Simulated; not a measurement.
# A computed series for Bi2Se3: response to strain

Base system: Bi₂Se₃ in the Bi2Te3 type structure (space group R-3m, No. 166).

```yaml
crystal:
  lattice:
    - [2.07230, 1.19644, 9.75526]
    - [-2.07230, 1.19644, 9.75526]
    - [0.00000, -2.39289, 9.75526]
  atoms:
    - { symbol: Bi, position: [0.39938, 0.39938, 0.39938] }
    - { symbol: Bi, position: [0.60062, 0.60062, 0.60062] }
    - { symbol: Se, position: [0.00000, 0.00000, 0.00000] }
    - { symbol: Se, position: [0.21420, 0.21420, 0.21420] }
    - { symbol: Se, position: [0.78580, 0.78580, 0.78580] }
```

Cartesian axes are those of the cell as printed.

Strains are applied to the cell and any free atomic positions relax; under biaxial strain the out-of-plane vector relaxes too.

Method: r2SCAN+rVV10 (plane waves to 500 eV, PAW, no spin-orbit coupling).

Notes on the quantities. energy relative to the base: free energy F; pressure: mean of the normal stresses, compression positive.

```csv
variant,electron mass,energy relative to the base,pressure
base,"0.45 mₑ along c, 0.11 mₑ across (at Γ)",0 meV/atom,0.00 GPa
"biaxial strain −1.95 %, plane normal [001], relaxed out of plane","0.44 mₑ out of plane, 0.11 mₑ in plane (at Γ)",+6.3 meV/atom,1.22 GPa
isotropic strain +1.55 %,"0.79 mₑ along c, 0.11 mₑ across (at Γ)",+6.7 meV/atom,-1.47 GPa
uniaxial strain ε_yy = +0.66 %,"0.11 mₑ along x, 0.11 mₑ along y, 0.48 mₑ along z (at Γ)",+0.3 meV/atom,-0.28 GPa
uniaxial strain ε_zz = −1.00 %,"0.39 mₑ along z, 0.11 mₑ across (at Γ)",+0.4 meV/atom,0.28 GPa
uniaxial strain ε_zz = +2.75 %,?,?,?
tensor shear ε_xz = −0.93 %,–,–,0.04 GPa
```

What belongs in the blanks?


- uniaxial strain ε_zz = +2.75 %, electron mass: 0.67 mₑ along z, 0.11 mₑ across (at Γ)
- uniaxial strain ε_zz = +2.75 %, energy relative to the base: +2.0 meV/atom
- uniaxial strain ε_zz = +2.75 %, pressure: -0.53 GPa

Spin-orbit coupling, missing from these runs, inverts the band edges of Bi₂Se₃ at Γ, so the electron masses here are those of the uninverted scalar-relativistic bands, not of the real material. The levels and masses belong to the bands next to the band gap. Effective masses come from finite differences of ±0.01 Å⁻¹. Whether these cells are dynamically stable was not tested.

The program is a code for electronic structure.
